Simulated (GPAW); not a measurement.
# Several settings converged on the (110) slab of CdTe (cut from a parent of space group no. 216; 8 atoms in the cell)

```
CELL_PARAMETERS angstrom
      6.49944     0.00000     0.00000
      0.00000     4.59580     0.00000
      0.00000     0.00000    20.89371
ATOMIC_POSITIONS crystal
  Cd 0.00000 0.25000 0.44501
  Cd 0.50000 0.75000 0.33503
  Cd 0.00000 0.25000 0.66497
  Cd 0.50000 0.75000 0.55499
  Te 0.25000 0.25000 0.33503
  Te 0.75000 0.75000 0.44501
  Te 0.25000 0.25000 0.55499
  Te 0.75000 0.75000 0.66497
```

Base method: PBE, GPAW PAW datasets PBE (gpaw-data 1.0.1) (plane waves; GPAW).

Base settings: mode = pw; ecut = 600 eV; xc = PBE; kpts = 2 3 1; mesh shift (steps) = 0 0 0; occupations.name = fermi-dirac; occupations.width = 0.05 eV; nbands = -14; convergence.forces = 0.001 eV/Å; symmetry.symmorphic = false.

The count of work is k-points × plane waves × bands × iterations; it is no time. Core times come from one kind of shared machine, to one figure; runs under 30 s give none.

**The vacuum**

Moved along: nbands, convergence.bands.

The mesh stays at the base's, so the ladder's end is converged at best in this setting alone.

Only quantities that move along the ladder and can be compared are tabulated; the gap is left out on so coarse a mesh.

| vacuum between outermost atoms (Å) | free energy less the last step's (meV/atom) | largest difference of a force vector from the last step's (eV/Å) | count of work / last | core time / last (rough) |
|---|---|---|---|---|
| 3.0 | -60.75 | 0.987 | 0.27 | 0.3 |
| 5.0 | 1.02 | 0.036 | 0.35 | 0.2 |
| 7.0 | 0.15 | 0.003 | 0.38 | 0.3 |
| 14.0 | 0.05 | 0.001 | 0.70 | 0.6 |
| 30.0 | 0.00 | 0.000 | 1.0 | 1 |

Smallest vacuum between outermost atoms (Å) that holds the free energy within 2 meV/atom of the last step, with all finer ones: 5.0, at 0.35 of the last step's count of work and about 0.2 of the last step's time; the step before is off by 61 meV/atom.

Smallest vacuum between outermost atoms (Å) that holds the forces within 0.02 eV/Å of the last step, with all finer ones: 7.0, at 0.38 of the last step's count of work and about 0.3 of the last step's time; the step before is off by 0.036 eV/Å.

**The k-point mesh**

Moved along: nbands, convergence.bands.

Only quantities that move along the ladder and can be compared are tabulated.

| kpts | free energy less the last step's (meV/atom) | largest difference of a force vector from the last step's (eV/Å) | count of work / last | core time / last (rough) |
|---|---|---|---|---|
| 1 2 1 | 101.85 | 0.236 | 0.17 | 0.4 |
| 2 3 1 | 22.47 | 0.039 | 0.40 | 0.6 |
| 3 4 1 | 5.53 | 0.010 | 0.48 | 0.5 |
| 4 5 1 | 1.23 | 0.002 | 0.72 | 1.0 |
| 5 6 1 | 0.00 | 0.000 | 1.0 | 1 |

Coarsest kpts that holds the free energy within 5 meV/atom of the last step, with all finer ones: 4 5 1; the step before is off by 5.5 meV/atom.

Coarsest kpts that holds the forces within 0.02 eV/Å of the last step, with all finer ones: 3 4 1; the step before is off by 0.039 eV/Å.

**The plane-wave cutoff**

Moved along: nbands, convergence.bands.

The mesh stays at the base's, so the ladder's end is converged at best in this setting alone.

Only quantities that move along the ladder and can be compared are tabulated; the gap is left out on so coarse a mesh.

| ecut | free energy less the last step's (meV/atom) | count of work / last | core time / last (rough) |
|---|---|---|---|
| 300 eV | 235.07 | 0.17 | 0.2 |
| 420 eV | 37.61 | 0.29 | 0.2 |
| 600 eV | 0.22 | 0.62 | 0.6 |
| 720 eV | 0.05 | 0.63 | 0.5 |
| 900 eV | 0.00 | 1.0 | 1 |

Coarsest ecut that holds the free energy within 1 meV/atom of the last step, with all finer ones: 600 eV; the step before is off by 38 meV/atom.

On the base run: the starting cell has typed, rounded lattice constants, without a prior relaxation at this level. The slab is cut from that crystal, and its faces are unrelaxed. Its lattice was rescaled by up to half a per cent. Spin polarisation is off, though cut faces can carry moments.
